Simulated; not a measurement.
Consider Ag-vacancy pair (Ag on one host Cu site, one Cu site vacant) in fcc Cu, neutral cell. These are PBE, PAW (plane waves to 420 eV) values and carry that method's errors.

32-site cell at the relaxed PBE lattice, a 3×3×3 k-point mesh shifted by half a step, smearing 0.10 eV, spin-restricted, no finite-size correction. No zero-point or tunnelling terms. Forms of the defect that were not tried may lie lower.

Barriers: single points on a 5×5×5 k-point mesh shifted by half a step at the bands' geometries.

The step: one Cu atom jumps into the vacancy from a nearby Cu site (Ag-vacancy distance between ideal sites 2.57 → 4.45 Å); the atom moves 2.46 Å along (0.48, -0.47, 0.01) of the unit cell; the moving atom starts with neighbours Cu at 2.52, 2 Cu at 2.53, 2 Cu at 2.54, 2 Cu at 2.56, 3 Cu at 2.58, Cu at 2.58 Å and ends with Ag at 2.63; Cu at 2.49, Cu at 2.51, 2 Cu at 2.54, Cu at 2.56, Cu at 2.57, Cu at 2.58, Cu at 2.62, Cu at 2.64, Cu at 2.67 Å.

What is the computed migration barrier of this step (PBE, PAW)?

0.73 eV forward and 0.62 eV backward. At the saddle the moving atom has neighbours 4 Cu at 2.37, Cu at 2.75, Cu at 2.77, Cu at 2.81, Cu at 2.84 Å. The saddle point's order was not checked.
